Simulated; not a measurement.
A periodic model of amorphous Ge-Sb-Te (Ge$_{20}$Sb$_{10}$Te$_{22}$): The frame is taken from the quench, at a set temperature of 300 K (mean kinetic temperature of the stretch 298 K), run with the CHGNet potential and a short-range wall. The volume is set by the preparation, not predicted. It is a model cell: composition and starting density were chosen by hand, and all elements were melted together. Levels lie close to the Fermi energy in this frame, and no moments were tried. The stretch lasted under a few ps.

```yaml
crystal:
  lattice:
    - [11.66785, 0.00000, 0.00000]
    - [0.00000, 11.66785, 0.00000]
    - [0.00000, 0.00000, 11.66785]
  atoms:
    - { symbol: Ge, position: [0.09162, 0.39560, 0.22741] }
    - { symbol: Ge, position: [0.35451, 0.69370, 0.06141] }
    - { symbol: Ge, position: [0.48633, 0.98871, 0.57867] }
    - { symbol: Ge, position: [0.49852, 0.54612, 0.39840] }
    - { symbol: Ge, position: [0.65164, 0.31405, 0.62984] }
    - { symbol: Ge, position: [0.77857, 0.37427, 0.15519] }
    - { symbol: Ge, position: [0.54523, 0.22454, 0.85383] }
    - { symbol: Ge, position: [0.01099, 0.99566, 0.35969] }
    - { symbol: Ge, position: [0.80610, 0.06496, 0.28198] }
    - { symbol: Ge, position: [0.15757, 0.02175, 0.77191] }
    - { symbol: Ge, position: [0.57392, 0.94112, 0.02671] }
    - { symbol: Ge, position: [0.97565, 0.11513, 0.54730] }
    - { symbol: Ge, position: [0.49933, 0.03644, 0.22586] }
    - { symbol: Ge, position: [0.74511, 0.31113, 0.41301] }
    - { symbol: Ge, position: [0.93520, 0.21945, 0.20436] }
    - { symbol: Ge, position: [0.04383, 0.09823, 0.07526] }
    - { symbol: Ge, position: [0.63021, 0.84907, 0.24397] }
    - { symbol: Ge, position: [0.14226, 0.91376, 0.20582] }
    - { symbol: Ge, position: [0.74502, 0.45523, 0.94340] }
    - { symbol: Ge, position: [0.11795, 0.69400, 0.55160] }
    - { symbol: Sb, position: [0.02826, 0.45736, 0.42992] }
    - { symbol: Sb, position: [0.36532, 0.19929, 0.70331] }
    - { symbol: Sb, position: [0.99915, 0.33226, 0.65493] }
    - { symbol: Sb, position: [0.46126, 0.73341, 0.73341] }
    - { symbol: Sb, position: [0.82645, 0.50761, 0.56870] }
    - { symbol: Sb, position: [0.60022, 0.22213, 0.12154] }
    - { symbol: Sb, position: [0.40073, 0.32994, 0.03104] }
    - { symbol: Sb, position: [0.51589, 0.50648, 0.65099] }
    - { symbol: Sb, position: [0.95244, 0.77316, 0.90997] }
    - { symbol: Sb, position: [0.83451, 0.84541, 0.37652] }
    - { symbol: Te, position: [0.62292, 0.80804, 0.56329] }
    - { symbol: Te, position: [0.77663, 0.64379, 0.78748] }
    - { symbol: Te, position: [0.78119, 0.25053, 0.82595] }
    - { symbol: Te, position: [0.59795, 0.68903, 0.07395] }
    - { symbol: Te, position: [0.72462, 0.52412, 0.30852] }
    - { symbol: Te, position: [0.51161, 0.30324, 0.42919] }
    - { symbol: Te, position: [0.68974, 0.09506, 0.54932] }
    - { symbol: Te, position: [0.05983, 0.74047, 0.32119] }
    - { symbol: Te, position: [0.19324, 0.22767, 0.89463] }
    - { symbol: Te, position: [0.96300, 0.50063, 0.07790] }
    - { symbol: Te, position: [0.25800, 0.87543, 0.59692] }
    - { symbol: Te, position: [0.36159, 0.87093, 0.29686] }
    - { symbol: Te, position: [0.28598, 0.52077, 0.54227] }
    - { symbol: Te, position: [0.32727, 0.49550, 0.20392] }
    - { symbol: Te, position: [0.36540, 0.55023, 0.86624] }
    - { symbol: Te, position: [0.45586, 0.99709, 0.84399] }
    - { symbol: Te, position: [0.20122, 0.20335, 0.50408] }
    - { symbol: Te, position: [0.07577, 0.56696, 0.74560] }
    - { symbol: Te, position: [0.85671, 0.98424, 0.03918] }
    - { symbol: Te, position: [0.17893, 0.83053, 0.95081] }
    - { symbol: Te, position: [0.30736, 0.16939, 0.21113] }
    - { symbol: Te, position: [0.94798, 0.95487, 0.70550] }
```

The numbers are results of PBE, scalar-relativistic without spin-orbit coupling, PAW (unnamed code default set, large-core Te) (plane waves to 420 eV), not measurements. Sampling: one k-point at (1/4, 1/4, 1/4); Fermi-Dirac width 0.05 eV; no spin polarisation. One k-point is coarse where levels lie close to the Fermi energy, as here: forces can move by some tenths of an eV/Å on a denser mesh.

### Question
What static pressure (without the ions' kinetic part) does the frame have on this sampling and cutoff?

### Answer
2.02 GPa

### Question
Give the DFT forces beside those of the CHGNet potential, and the mean absolute difference of the components.

### Answer

```csv
atom,Fx,Fy,Fz,Fx CHGNet,Fy CHGNet,Fz CHGNet
Ge1,0.65,-1.00,-0.49,0.38,-0.42,-0.14
Ge2,0.46,-0.39,0.38,0.18,-0.17,0.15
Ge3,-0.24,0.38,0.08,-0.36,0.27,-0.09
Ge4,-0.47,-0.31,-0.11,-0.40,-0.14,0.10
Ge5,0.16,-0.32,0.24,0.12,0.09,0.10
Ge6,0.41,-0.52,-0.25,0.05,-0.67,-0.63
Ge7,0.67,-0.06,0.61,0.07,0.15,0.25
Ge8,0.13,1.13,0.57,-0.05,0.19,0.29
Ge9,-0.60,-0.19,-0.25,-0.13,-0.27,-0.06
Ge10,0.38,-0.60,0.24,0.12,-0.10,-0.01
Ge11,0.87,-0.17,0.56,0.38,-0.29,0.36
Ge12,0.15,0.20,-0.38,0.35,0.32,-0.19
Ge13,0.01,0.12,0.17,-0.08,0.15,-0.02
Ge14,0.11,-0.63,-0.29,0.04,-0.19,0.18
Ge15,0.17,1.00,0.51,0.08,0.54,0.17
Ge16,1.40,0.02,-0.54,0.58,0.05,-0.28
Ge17,-0.27,-0.36,0.27,0.04,-0.15,0.11
Ge18,1.00,0.73,-0.97,0.34,0.51,-0.42
Ge19,-0.13,0.21,-0.44,0.10,0.05,-0.10
Ge20,0.41,-0.47,0.31,0.08,-0.07,0.39
Sb21,0.49,0.35,0.64,0.00,-0.07,0.37
Sb22,-0.77,0.22,-0.65,-0.48,0.05,-0.24
Sb23,0.22,-0.03,0.21,0.09,0.19,-0.12
Sb24,-0.41,0.46,-0.01,-0.17,0.20,0.01
Sb25,-0.57,0.24,0.44,0.02,0.02,0.18
Sb26,0.53,-0.20,-0.36,0.25,-0.08,-0.13
Sb27,-0.53,0.23,0.36,-0.13,-0.10,-0.03
Sb28,-0.10,0.33,-0.07,-0.15,0.00,-0.02
Sb29,-0.21,-0.20,0.37,-0.19,0.03,-0.02
Sb30,-0.37,-0.45,0.40,-0.28,-0.02,-0.02
Te31,0.45,-0.22,-0.62,0.19,-0.33,-0.22
Te32,-0.94,-0.63,-0.21,-0.07,-0.28,-0.01
Te33,0.64,0.23,0.31,0.17,0.21,0.18
Te34,0.04,0.40,-0.15,-0.06,0.42,-0.07
Te35,-0.12,1.12,0.19,-0.05,0.66,0.52
Te36,-0.43,0.46,-0.37,-0.02,0.22,-0.17
Te37,0.66,-0.04,0.00,0.23,-0.04,-0.16
Te38,-0.31,-1.20,-0.31,-0.32,-0.54,-0.20
Te39,-0.40,-0.15,-0.09,-0.22,-0.06,0.02
Te40,-0.19,0.77,-1.03,-0.01,0.26,-0.45
Te41,0.36,-0.06,0.31,0.10,-0.07,0.09
Te42,-0.32,-0.81,0.19,-0.03,-0.33,-0.02
Te43,-0.52,0.06,-0.59,0.17,0.16,-0.29
Te44,0.08,0.50,0.16,-0.13,0.32,0.24
Te45,-0.54,-0.50,0.69,0.12,-0.04,0.05
Te46,-0.02,0.38,-0.70,0.00,-0.05,-0.01
Te47,-0.32,-0.34,0.16,-0.34,-0.10,0.40
Te48,-0.06,-0.03,0.53,-0.20,-0.13,0.03
Te49,-1.09,-0.53,-0.09,-0.41,-0.31,-0.01
Te50,0.55,1.03,-0.06,0.18,0.21,0.13
Te51,-0.70,0.25,-0.14,-0.03,-0.07,-0.24
Te52,-0.39,-0.43,0.24,-0.11,-0.19,0.06
```
(forces in eV/Å)
Mean absolute difference 0.282 eV/Å against an r.m.s. DFT component of 0.49 eV/Å.
